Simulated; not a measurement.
**Na2Te: pressure series**

Start from Na$_{2}$Te in the anti-fluorite structure (space group Fm-3m, No. 225; a = 7.246 Å).

Cell and atoms are relaxed at each pressure.

Computed with PBEsol/PAW, spin-orbit coupling left out.

Notes on the quantities. enthalpy: H = E + PV relative to the base's energy.

| variant | density | enthalpy | band gap | shortest interatomic distance |
|---|---|---|---|---|
| base | 3.03 g/cm³ | – | 2.02 eV | 3.138 Å |
| pressure −2 GPa | 2.66 g/cm³ | -0.42 eV/atom | 1.71 eV | 3.278 Å |
| pressure −1 GPa | 2.87 g/cm³ | -0.20 eV/atom | 1.88 eV | 3.197 Å |
| pressure 0.3 GPa | 3.07 g/cm³ | +0.06 eV/atom | 2.06 eV | 3.123 Å |
| pressure 0.7 GPa | 3.13 g/cm³ | +0.14 eV/atom | 2.10 eV | 3.104 Å |
| pressure 1.5 GPa | 3.23 g/cm³ | +0.29 eV/atom | 2.19 eV | 3.071 Å |
| pressure 3 GPa | 3.40 g/cm³ | +0.56 eV/atom | 2.34 eV | 3.019 Å |
| pressure 5 GPa | 3.60 g/cm³ | +0.90 eV/atom | 2.51 eV | 2.964 Å |
| pressure 7.5 GPa | 3.80 g/cm³ | +1.31 eV/atom | 2.69 eV | 2.909 Å |
| pressure 10 GPa | 3.98 g/cm³ | +1.69 eV/atom | 2.75 eV | 2.864 Å |

With Te present, leaving out spin-orbit coupling can change the band edges. Load acts through the strain it causes; cell and atoms are relaxed under it. Stability against distortions was not tested. No other phases were tried under pressure.
